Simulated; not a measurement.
The parent structure is WSi2 (space group I4/mmm, No. 139; a = 3.229 Å, c = 7.870 Å; relaxed with 0.1 eV smearing). Axes: x, y, z lie along a, b, c of the conventional cell.

Method: PBE, no spin-orbit coupling.

Perturbation: the cell is stretched by 2.50 % along x with no lateral relaxation; the atoms relax in the strained cell.

Q: Predict the stress tensor and what it implies for the stiffness.

A: Stress of the strained cell less that of the base (GPa, compression positive):
```
   -9.6     0.0     0.0
    0.0    -2.7     0.0
    0.0     0.0    -2.1
```

Then −Δσ_ii/ε with ε = 0.0250 gives secant stiffness values (nonlinear terms included at this strain): C11 ≈ 384 GPa, C12 ≈ 109 GPa and C13 ≈ 86 GPa.

As a check, the harmonic strain energy −½ V₀ Δσ:ε is 10 meV/atom; the computed energy rise is 11 meV/atom.

Whether these cells are dynamically stable was not tested. All final runs are without spin polarisation.
